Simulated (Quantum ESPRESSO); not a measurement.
Worked example: self-consistent single point of SiO₂ (Pmma, 36 atoms in the cell) in Quantum ESPRESSO

Method: LDA (PZ), GBRV 1.5 ultrasoft (LDA) pseudopotentials (plane waves; Quantum ESPRESSO).

Input:

```fortran
&control
 calculation = 'scf'
 prefix = 'sio2'
 outdir = './tmp/'
 pseudo_dir = './'
 tprnfor = .true.
 tstress = .true.
/
&system
 ibrav = 8
 A = 9.8464360000
 B = 7.5974020000
 C = 9.5065940000
 nat = 36
 ntyp = 2
 ecutwfc = 40
 ecutrho = 200
 occupations = 'fixed'
 nbnd = 100
/
&electrons
 conv_thr = 1.0e-11
 mixing_beta = 0.4
/
ATOMIC_SPECIES
Si    28.0850  si_lda_v1.uspp.F.UPF
O     15.9990  o_lda_v1.2.uspp.F.UPF
ATOMIC_POSITIONS alat
Si    0.0907300000    0.1579288426    0.3538022662
Si    0.9092700000    0.6136601872    0.6116835197
Si    0.4092700000    0.6136601872    0.3538022662
Si    0.5907300000    0.1579288426    0.6116835197
Si    0.5907300000    0.6136601872    0.6116835197
Si    0.4092700000    0.1579288426    0.3538022662
Si    0.9092700000    0.1579288426    0.6116835197
Si    0.0907300000    0.6136601872    0.3538022662
Si    0.0895400000    0.3857945149    0.1362396993
Si    0.9104600000    0.3857945149    0.8292460867
Si    0.4104600000    0.3857945149    0.1362396993
Si    0.5895400000    0.3857945149    0.8292460867
O     0.0528500000    0.2504500832    0.2233747914
O     0.9471500000    0.5211389466    0.7421109945
O     0.4471500000    0.5211389466    0.2233747914
O     0.5528500000    0.2504500832    0.7421109945
O     0.5528500000    0.5211389466    0.7421109945
O     0.4471500000    0.2504500832    0.2233747914
O     0.9471500000    0.2504500832    0.7421109945
O     0.0528500000    0.5211389466    0.2233747914
O     0.2500000000    0.1774809086    0.3929237503
O     0.7500000000    0.5941081212    0.5725620356
O     0.2500000000    0.5941081212    0.3929237503
O     0.7500000000    0.1774809086    0.5725620356
O     0.0599000000    0.0000000000    0.3169013995
O     0.9401000000    0.0000000000    0.6485843864
O     0.4401000000    0.0000000000    0.3169013995
O     0.5599000000    0.0000000000    0.6485843864
O     0.0000000000    0.2048646033    0.4827428930
O     0.0000000000    0.5667244265    0.4827428930
O     0.5000000000    0.5667244265    0.4827428930
O     0.5000000000    0.2048646033    0.4827428930
O     0.0000000000    0.3857945149    0.0000000000
O     0.5000000000    0.3857945149    0.0000000000
O     0.2500000000    0.3857945149    0.0978423295
O     0.7500000000    0.3857945149    0.8676434564
K_POINTS automatic
2 2 2  0 0 0
```

Output, abridged:

```
     G-vector sticks info
     --------------------
     sticks:   dense  smooth     PW     G-vecs:    dense   smooth      PW
     Sum        4243    3403    945               229187   164015   23859

     bravais-lattice index     =            8
     lattice parameter (alat)  =      18.6071  a.u.
     unit-cell volume          =    4799.1654 (a.u.)^3
     number of atoms/cell      =           36
     number of atomic types    =            2
     number of electrons       =       192.00
     number of Kohn-Sham states=          100
     kinetic-energy cutoff     =      40.0000  Ry
     charge density cutoff     =     200.0000  Ry
     scf convergence threshold =      1.0E-11
     mixing beta               =       0.4000
     number of iterations used =            8  plain     mixing
     Exchange-correlation= SLA  PZ   NOGX NOGC
                           (   1   1   0   0   0   0   0)

     crystal axes: (cart. coord. in units of alat)
               a(1) = (   1.000000   0.000000   0.000000 )
               a(2) = (   0.000000   0.771589   0.000000 )
               a(3) = (   0.000000   0.000000   0.965486 )

     reciprocal axes: (cart. coord. in units 2 pi/alat)
               b(1) = (  1.000000  0.000000  0.000000 )
               b(2) = (  0.000000  1.296027  0.000000 )
               b(3) = (  0.000000  0.000000  1.035748 )

     ./si_lda_v1.uspp.F.UPF
     Pseudo is Ultrasoft + core correction, Zval =  4.0
     Using radial grid of  899 points,  6 beta functions with:
     Q(r) pseudized with  8 coefficients,  rinner =    0.900   0.900   0.900
                                                       0.900   0.900

     ./o_lda_v1.2.uspp.F.UPF
     Pseudo is Ultrasoft + core correction, Zval =  6.0
     Using radial grid of  737 points,  5 beta functions with:
     Q(r) pseudized with  8 coefficients,  rinner =    0.900   0.900   0.900
                                                       0.900   0.900

   [... lines left out ...]
        33        O      tau(  33) = (   0.0000000   0.3857945   0.0000000  )
        34        O      tau(  34) = (   0.5000000   0.3857945   0.0000000  )
        35        O      tau(  35) = (   0.2500000   0.3857945   0.0978423  )
        36        O      tau(  36) = (   0.7500000   0.3857945   0.8676435  )

     number of k points=     8
                       cart. coord. in units 2pi/alat
        k(    1) = (   0.0000000   0.0000000   0.0000000), wk =   0.2500000
        k(    2) = (   0.0000000   0.0000000  -0.5178740), wk =   0.2500000
        k(    3) = (   0.0000000  -0.6480134   0.0000000), wk =   0.2500000
        k(    4) = (   0.0000000  -0.6480134  -0.5178740), wk =   0.2500000
        k(    5) = (  -0.5000000   0.0000000   0.0000000), wk =   0.2500000
        k(    6) = (  -0.5000000   0.0000000  -0.5178740), wk =   0.2500000
        k(    7) = (  -0.5000000  -0.6480134   0.0000000), wk =   0.2500000
        k(    8) = (  -0.5000000  -0.6480134  -0.5178740), wk =   0.2500000

     Dense  grid:   229187 G-vectors     FFT dimensions: (  90,  72,  81)

     Smooth grid:   164015 G-vectors     FFT dimensions: (  80,  60,  75)

     Initial potential from superposition of free atoms

     starting charge     191.9927, renormalised to     192.0000
     Self-consistent Calculation

     iteration #  1     ecut=    40.00 Ry     beta= 0.40
     Davidson diagonalization with overlap
     ethr =  1.00E-02,  avg # of iterations =  2.0

     total energy              =    -892.24872071 Ry
     estimated scf accuracy    <       9.81684968 Ry

     iteration #  2     ecut=    40.00 Ry     beta= 0.40
     Davidson diagonalization with overlap
     ethr =  5.11E-03,  avg # of iterations =  2.0

     negative rho (up, down):  1.865E-07 0.000E+00

     total energy              =    -894.45140038 Ry
     estimated scf accuracy    <       0.27523152 Ry

     iteration #  3     ecut=    40.00 Ry     beta= 0.40
     Davidson diagonalization with overlap
     ethr =  1.43E-04,  avg # of iterations =  5.2

     negative rho (up, down):  3.095E-05 0.000E+00

     total energy              =    -894.42275481 Ry
     estimated scf accuracy    <       0.12377632 Ry

   [... 11 blocks of this kind left out ...]

     iteration # 15     ecut=    40.00 Ry     beta= 0.40
     Davidson diagonalization with overlap
     ethr =  1.16E-13,  avg # of iterations =  2.0

     negative rho (up, down):  5.090E-05 0.000E+00

     total energy              =    -894.44583887 Ry
     estimated scf accuracy    <          1.3E-11 Ry

     iteration # 16     ecut=    40.00 Ry     beta= 0.40
     Davidson diagonalization with overlap
     ethr =  1.00E-13,  avg # of iterations =  1.0

     negative rho (up, down):  5.093E-05 0.000E+00
     End of self-consistent calculation

          k = 0.0000 0.0000 0.0000 ( 20501 PWs)   bands (ev):

   -20.5165 -20.1046 -20.0741 -19.8517 -19.8162 -19.5680 -19.4089 -19.3424
   -19.3264 -19.3263 -18.7550 -18.7356 -18.5080 -18.4624 -18.4527 -18.4383
   -18.4192 -18.4174 -18.4147 -18.4081 -18.3943 -18.3835 -18.3761 -18.3731
   -10.6204 -10.4108  -9.6319  -9.3957  -9.2638  -9.1706  -9.1141  -8.5853
    -8.2456  -7.9406  -7.9270  -7.1739  -7.0694  -6.9483  -6.9019  -6.8434
    -6.8315  -6.7900  -6.7438  -6.5644  -6.4869  -6.4134  -6.3591  -6.0658
    -5.1645  -4.8697  -4.7739  -4.7092  -4.6968  -4.5572  -4.4888  -4.4410
    -4.0936  -4.0283  -4.0023  -3.8247  -3.7355  -3.6752  -3.5001  -3.4561
    -3.4418  -3.3876  -3.3260  -3.1997  -3.1308  -3.1072  -3.0877  -3.0253
    -3.0190  -3.0107  -3.0058  -2.9699  -2.9369  -2.8530  -2.8499  -2.7610
    -2.6717  -2.6450  -2.5918  -2.5632  -2.5122  -2.3041  -2.2021  -2.1278
    -2.1147  -2.0384  -2.0067  -1.7919  -1.7519  -1.7230  -1.5446  -1.5019
     4.1177   5.8832   5.9482   6.2638

          k = 0.0000 0.0000-0.5179 ( 20544 PWs)   bands (ev):

   -20.4438 -20.2952 -19.9880 -19.8295 -19.8155 -19.6080 -19.4583 -19.3438
   -19.3252 -19.0757 -18.9267 -18.7405 -18.4909 -18.4542 -18.4468 -18.4399
   -18.4360 -18.4189 -18.4092 -18.4041 -18.3874 -18.3855 -18.3829 -18.3707
   -10.4225 -10.3938  -9.8746  -9.4419  -9.4181  -9.2447  -8.8277  -8.5542
    -8.5044  -8.0926  -7.3568  -7.1958  -7.0051  -6.9879  -6.9485  -6.8949
    -6.8593  -6.6455  -6.5827  -6.5823  -6.5419  -6.5402  -6.3968  -6.1892
    -5.1298  -4.9489  -4.7746  -4.7305  -4.7112  -4.5043  -4.4427  -4.4250
    -4.0325  -3.9714  -3.9058  -3.8565  -3.8363  -3.7104  -3.6368  -3.4674
    -3.4394  -3.3585  -3.3520  -3.1994  -3.1436  -3.1327  -3.1007  -3.0249
    -3.0142  -2.9820  -2.9656  -2.9165  -2.8971  -2.8537  -2.8133  -2.8064
    -2.7491  -2.6807  -2.6307  -2.5712  -2.4544  -2.4052  -2.2957  -1.9945
    -1.9772  -1.9383  -1.9351  -1.8933  -1.8360  -1.6841  -1.6101  -1.4801
     4.5350   4.9427   6.3258   6.5709

   [... 6 blocks of this kind left out ...]

   [... lines left out ...]
     highest occupied, lowest unoccupied level (ev):    -1.4657    4.1177
!    total energy              =    -894.44583887 Ry
   [... lines left out ...]

     negative rho (up, down):  5.093E-05 0.000E+00

     Forces acting on atoms (cartesian axes, Ry/au):

     atom    1 type  1   force =     0.00363437   -0.00223811    0.00075110
     atom    2 type  1   force =    -0.00363437    0.00223811   -0.00075110
     atom    3 type  1   force =    -0.00363437    0.00223811    0.00075110
     atom    4 type  1   force =     0.00363437   -0.00223811   -0.00075110
     atom    5 type  1   force =     0.00363437    0.00223811   -0.00075110
     atom    6 type  1   force =    -0.00363437   -0.00223811    0.00075110
   [... 25 lines left out ...]
     atom   32 type  2   force =     0.00000000   -0.00856165   -0.00000000
     atom   33 type  2   force =    -0.00000000    0.00000000    0.00000000
     atom   34 type  2   force =     0.00000000    0.00000000    0.00000000
     atom   35 type  2   force =     0.00000000    0.00000000    0.00589554
     atom   36 type  2   force =     0.00000000    0.00000000   -0.00589554

     Total force =     0.043373     Total SCF correction =     0.000003

     negative rho (up, down):  5.093E-05 0.000E+00
          total   stress  (Ry/bohr**3)                   (kbar)     P=      -34.28
  -0.00023277   0.00000000   0.00000000          -34.24        0.00        0.00
   0.00000000  -0.00023546   0.00000000            0.00      -34.64        0.00
   0.00000000   0.00000000  -0.00023076            0.00        0.00      -33.95

   JOB DONE.
```

The run converged in 16 iterations.

The starting cell comes from a database of computed structures (which also holds hypothetical and non-ambient phases and stackings), without a prior relaxation at this level. Its lattice was rescaled by a random factor within 2.5 % of one. With a pressure of about -3 GPa the cell is away from its equilibrium volume at this level.

Cost on one core of a shared machine: roughly 20 min.
